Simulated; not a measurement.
Partial pair distribution functions of a relaxed model of amorphous Ta$_{24}$B$_{8}$O$_{16}$, broadened by 0.06 Å; density 12.49 g/cm³. These are PBE, scalar-relativistic without spin-orbit coupling (plane waves to 420 eV, PAW) values and carry that method's errors. The usual formal charges leave 112 electrons over, and the model is metallic.

A CHGNet melt-quench gave the starting glass, which DFT then relaxed. O atoms were pushed apart under 1.9 Å during the dynamics, to hinder bonds among them. The hot cell started wider than the set density and was brought back towards it in steps. It is the lowest in DFT energy of 2 quenches. It is a model cell: composition and starting density were chosen by hand, and all elements were melted together. No dispersion term was used. Its density started from a set value of 13.76 and ended at 12.49 g/cm³. The quench (nominally 300 K/ps over its main leg) was far faster than any real one, so the model tends to hold more defects than a real film. Values belong to this one cell and scatter from quench to quench. The volume was free in the relaxation, at fixed shape. Stress components on the final sampling reach 1.9 GPa. On a 2×2×2 Γ-centred mesh force components of up to 0.30 eV/Å stay, since the relaxation ran on one k-point at (1/4, 1/4, 1/4).

| r (Å) | g Ta-Ta | g Ta-O | g B-B | g O-O |
|---|---|---|---|---|
| 1.45 | 0.00 | 0.00 | 0.01 | 0.00 |
| 1.55 | 0.00 | 0.00 | 1.16 | 0.00 |
| 1.65 | 0.00 | 0.00 | 13.68 | 0.00 |
| 1.75 | 0.00 | 0.01 | 11.44 | 0.00 |
| 1.85 | 0.00 | 0.28 | 0.66 | 0.00 |
| 1.95 | 0.00 | 2.06 | 0.00 | 0.00 |
| 2.05 | 0.00 | 5.54 | 0.00 | 0.00 |
| 2.15 | 0.00 | 5.13 | 0.00 | 0.00 |
| 2.25 | 0.00 | 2.42 | 0.00 | 0.05 |
| 2.35 | 0.00 | 0.80 | 0.00 | 0.85 |
| 2.45 | 0.00 | 0.17 | 0.00 | 2.72 |
| 2.55 | 0.00 | 0.01 | 0.00 | 4.04 |
| 2.65 | 0.10 | 0.08 | 0.00 | 3.30 |
| 2.75 | 1.29 | 0.21 | 0.00 | 2.64 |
| 2.85 | 2.85 | 0.13 | 0.00 | 3.29 |
| 2.95 | 3.23 | 0.09 | 0.01 | 2.98 |
| 3.05 | 2.93 | 0.17 | 0.47 | 1.21 |
| 3.15 | 2.75 | 0.40 | 2.33 | 0.75 |
| 3.25 | 2.61 | 0.39 | 1.64 | 1.13 |
| 3.35 | 1.50 | 0.99 | 1.01 | 0.55 |
| 3.45 | 1.10 | 1.17 | 0.86 | 0.66 |
| 3.55 | 0.81 | 1.35 | 0.85 | 0.86 |
| 3.65 | 0.56 | 1.08 | 1.16 | 0.76 |
| 3.75 | 0.44 | 0.79 | 1.06 | 0.82 |
| 3.85 | 0.57 | 0.84 | 0.08 | 0.79 |
| 3.95 | 0.61 | 1.04 | 0.49 | 1.06 |
| 4.05 | 0.54 | 1.36 | 1.26 | 1.11 |
| 4.15 | 0.51 | 1.37 | 1.02 | 0.84 |
| 4.25 | 0.31 | 1.25 | 1.85 | 0.53 |
